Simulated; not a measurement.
Cell and atoms of liquid or glassy (it is in mid-quench) Al28O42Mo: The frame is taken from the quench, at a set temperature of 2175 K (mean kinetic temperature of the ramp that ends there 2269 K), run with the CHGNet potential and a short-range wall. O atoms were pushed apart under 1.9 Å during the dynamics, to hinder bonds among them. The volume is set by the preparation, not predicted. It is a model cell: composition and starting density were chosen by hand, and all elements were melted together. Formal charges leave 6 electrons over. Levels lie close to the Fermi energy in this frame, and no moments were tried. The stretch lasted under a few ps.

```xyz
71
Lattice="9.2072 0.0000 0.0000 0.0000 9.2072 0.0000 0.0000 0.0000 9.2072" Properties=species:S:1:pos:R:3 pbc="T T T"
Al     6.8159     5.8461     1.2550
Al     0.3226     4.4215     0.4920
Al     0.6947     5.4079     7.2331
Al     4.7270     2.1557     5.4540
Al     8.8599     1.4152     7.9285
Al     1.6662     2.8702     5.5339
Al     5.4114     7.9471     8.3946
Al     4.2713     8.2220     5.5973
Al     7.0336     0.7234     5.9340
Al     2.7597     1.9982     0.3399
Al     2.3692     8.1048     3.7831
Al     6.3126     4.7312     8.0768
Al     7.3348     0.1875     1.0962
Al     3.2597     3.1128     3.1730
Al     1.0124     1.6022     2.4042
Al     3.9156     5.5704     4.0681
Al     3.7423     3.7371     7.5898
Al     7.4108     6.8414     5.9818
Al     2.9305     8.3062     9.0375
Al     4.1138     5.4973     0.8001
Al     1.9023     0.2136     6.9216
Al     8.6651     7.6265     8.3029
Al     4.7168     0.5437     2.1341
Al     7.0803     2.1078     3.5631
Al     5.8686     7.5220     3.3693
Al     8.5061     8.7116     3.3388
Al     6.5234     2.7760     9.0351
Al     7.7529     3.4125     5.7539
O      9.1841     6.5079     6.3124
O      7.1899     7.4327     0.1548
O      1.1054     8.1646     7.6484
O      2.2916     0.6638     8.6076
O      7.8888     0.7532     4.5737
O      6.2920     2.7503     4.9743
O      3.5263     3.8022     4.9123
O      5.3459     3.3137     7.6396
O      4.8083     6.6701     5.1615
O      6.2329     1.7566     1.0569
O      2.1835     4.3434     7.1348
O      4.4106     0.0903     0.5818
O      1.0259     8.8794     3.0816
O      5.4624     0.2871     5.4635
O      7.3849     2.1858     7.1036
O      6.8246     8.2081     7.2859
O      3.0712     2.1456     6.4298
O      0.5042     1.3144     6.3321
O      2.9022     6.7693     0.5972
O      3.7928     4.7324     2.5544
O      4.1892     8.5087     7.3759
O      8.6877     0.0670     9.0780
O      3.4378     3.4297     9.1147
O      4.8054     2.0895     3.2962
O      0.2949     3.7805     5.6893
O      8.3457     3.2983     3.5937
O      8.2225     5.3385     1.8921
O      5.9330     4.3537     0.6327
O      4.1116     8.4215     3.4762
O      1.4138     2.1567     3.9853
O      5.1653     5.9324     8.5099
O      0.6421     5.9054     8.8423
O      7.4093     7.6019     4.4014
O      8.3694     1.2261     2.3044
O      2.5093     8.4879     5.5297
O      7.9619     4.0805     8.6663
O      2.8087     1.4501     2.0140
O      6.2610     8.9176     2.3989
O      6.9489     5.1179     6.0982
O      0.8979     2.8341     0.9891
O      5.4703     6.4094     2.3007
O      2.1504     6.1453     3.9747
Mo     0.1109     5.2196     4.0261
```

Computed with PBE, scalar-relativistic without spin-orbit coupling (plane waves to 420 eV, PAW). Sampling: the zone centre alone; Fermi-Dirac width 0.1 eV; no spin polarisation. One k-point is coarse where levels lie close to the Fermi energy, as here: forces can move by some tenths of an eV/Å on a denser mesh.

Problem. What static pressure (without the ions' kinetic part) does the frame have on this sampling and cutoff?

Solution. 8.12 GPa

Problem. Give the forces on the atoms.

Solution. 
```json
[
 {"atom": "Al1", "Fx": "-1.21", "Fy": "0.54", "Fz": "-0.52"},
 {"atom": "Al2", "Fx": "-3.10", "Fy": "0.57", "Fz": "2.31"},
 {"atom": "Al3", "Fx": "4.31", "Fy": "-4.19", "Fz": "-0.70"},
 {"atom": "Al4", "Fx": "-2.31", "Fy": "-0.07", "Fz": "-1.71"},
 {"atom": "Al5", "Fx": "1.28", "Fy": "0.44", "Fz": "-0.40"},
 {"atom": "Al6", "Fx": "2.38", "Fy": "-1.12", "Fz": "1.16"},
 {"atom": "Al7", "Fx": "2.00", "Fy": "-1.36", "Fz": "1.20"},
 {"atom": "Al8", "Fx": "-1.30", "Fy": "1.30", "Fz": "1.18"},
 {"atom": "Al9", "Fx": "-1.23", "Fy": "-1.14", "Fz": "3.71"},
 {"atom": "Al10", "Fx": "-1.62", "Fy": "-0.40", "Fz": "1.03"},
 {"atom": "Al11", "Fx": "-0.46", "Fy": "-2.25", "Fz": "1.09"},
 {"atom": "Al12", "Fx": "1.62", "Fy": "3.41", "Fz": "-3.29"},
 {"atom": "Al13", "Fx": "0.80", "Fy": "1.58", "Fz": "-0.79"},
 {"atom": "Al14", "Fx": "0.63", "Fy": "-1.05", "Fz": "0.52"},
 {"atom": "Al15", "Fx": "-1.94", "Fy": "-0.44", "Fz": "0.77"},
 {"atom": "Al16", "Fx": "-2.28", "Fy": "-1.07", "Fz": "1.41"},
 {"atom": "Al17", "Fx": "-3.68", "Fy": "0.49", "Fz": "-5.21"},
 {"atom": "Al18", "Fx": "0.34", "Fy": "-1.27", "Fz": "-0.22"},
 {"atom": "Al19", "Fx": "-0.23", "Fy": "-0.64", "Fz": "-0.66"},
 {"atom": "Al20", "Fx": "-0.03", "Fy": "-1.01", "Fz": "1.83"},
 {"atom": "Al21", "Fx": "0.38", "Fy": "1.85", "Fz": "-2.82"},
 {"atom": "Al22", "Fx": "2.44", "Fy": "0.20", "Fz": "0.14"},
 {"atom": "Al23", "Fx": "-0.93", "Fy": "2.58", "Fz": "3.81"},
 {"atom": "Al24", "Fx": "0.95", "Fy": "-0.53", "Fz": "-2.90"},
 {"atom": "Al25", "Fx": "-0.27", "Fy": "2.83", "Fz": "4.20"},
 {"atom": "Al26", "Fx": "-0.15", "Fy": "1.11", "Fz": "1.86"},
 {"atom": "Al27", "Fx": "0.43", "Fy": "0.48", "Fz": "-0.04"},
 {"atom": "Al28", "Fx": "0.25", "Fy": "2.47", "Fz": "-1.18"},
 {"atom": "O29", "Fx": "-3.47", "Fy": "2.62", "Fz": "-2.85"},
 {"atom": "O30", "Fx": "-1.54", "Fy": "-1.40", "Fz": "2.93"},
 {"atom": "O31", "Fx": "-1.12", "Fy": "-2.87", "Fz": "2.09"},
 {"atom": "O32", "Fx": "-0.54", "Fy": "2.01", "Fz": "0.33"},
 {"atom": "O33", "Fx": "1.58", "Fy": "0.29", "Fz": "-2.63"},
 {"atom": "O34", "Fx": "0.37", "Fy": "0.46", "Fz": "1.94"},
 {"atom": "O35", "Fx": "0.93", "Fy": "0.93", "Fz": "-1.44"},
 {"atom": "O36", "Fx": "2.56", "Fy": "-0.93", "Fz": "-1.25"},
 {"atom": "O37", "Fx": "1.31", "Fy": "-1.57", "Fz": "-1.52"},
 {"atom": "O38", "Fx": "0.36", "Fy": "-2.87", "Fz": "0.92"},
 {"atom": "O39", "Fx": "-1.37", "Fy": "1.82", "Fz": "-0.33"},
 {"atom": "O40", "Fx": "-0.56", "Fy": "-3.33", "Fz": "-3.78"},
 {"atom": "O41", "Fx": "-0.28", "Fy": "0.31", "Fz": "-1.03"},
 {"atom": "O42", "Fx": "-1.78", "Fy": "2.44", "Fz": "-0.24"},
 {"atom": "O43", "Fx": "0.92", "Fy": "-2.49", "Fz": "0.76"},
 {"atom": "O44", "Fx": "2.52", "Fy": "0.07", "Fz": "-3.76"},
 {"atom": "O45", "Fx": "2.15", "Fy": "-2.42", "Fz": "0.82"},
 {"atom": "O46", "Fx": "1.16", "Fy": "-0.25", "Fz": "2.56"},
 {"atom": "O47", "Fx": "1.13", "Fy": "-0.02", "Fz": "0.25"},
 {"atom": "O48", "Fx": "-0.67", "Fy": "-1.67", "Fz": "-2.58"},
 {"atom": "O49", "Fx": "-1.96", "Fy": "-0.92", "Fz": "1.05"},
 {"atom": "O50", "Fx": "-1.00", "Fy": "1.92", "Fz": "0.31"},
 {"atom": "O51", "Fx": "-0.07", "Fy": "1.23", "Fz": "5.40"},
 {"atom": "O52", "Fx": "0.04", "Fy": "-1.51", "Fz": "-0.01"},
 {"atom": "O53", "Fx": "-3.17", "Fy": "3.98", "Fz": "1.68"},
 {"atom": "O54", "Fx": "-0.45", "Fy": "3.26", "Fz": "1.40"},
 {"atom": "O55", "Fx": "4.61", "Fy": "-0.90", "Fz": "1.30"},
 {"atom": "O56", "Fx": "-0.15", "Fy": "-0.29", "Fz": "1.53"},
 {"atom": "O57", "Fx": "-0.26", "Fy": "0.31", "Fz": "-0.80"},
 {"atom": "O58", "Fx": "2.83", "Fy": "1.29", "Fz": "-0.85"},
 {"atom": "O59", "Fx": "-2.04", "Fy": "4.10", "Fz": "-1.16"},
 {"atom": "O60", "Fx": "-1.15", "Fy": "0.50", "Fz": "1.02"},
 {"atom": "O61", "Fx": "-0.96", "Fy": "-0.71", "Fz": "-1.07"},
 {"atom": "O62", "Fx": "0.01", "Fy": "-2.19", "Fz": "-0.84"},
 {"atom": "O63", "Fx": "0.52", "Fy": "0.65", "Fz": "-1.42"},
 {"atom": "O64", "Fx": "0.15", "Fy": "-0.88", "Fz": "-0.88"},
 {"atom": "O65", "Fx": "0.35", "Fy": "0.85", "Fz": "-0.43"},
 {"atom": "O66", "Fx": "1.53", "Fy": "-0.26", "Fz": "0.75"},
 {"atom": "O67", "Fx": "-0.40", "Fy": "-0.97", "Fz": "2.24"},
 {"atom": "O68", "Fx": "1.19", "Fy": "-0.39", "Fz": "-0.66"},
 {"atom": "O69", "Fx": "-0.09", "Fy": "-3.18", "Fz": "-3.33"},
 {"atom": "O70", "Fx": "-0.31", "Fy": "1.97", "Fz": "0.14"},
 {"atom": "Mo71", "Fx": "0.05", "Fy": "-2.31", "Fz": "-2.34"}
]
```
(forces in eV/Å)
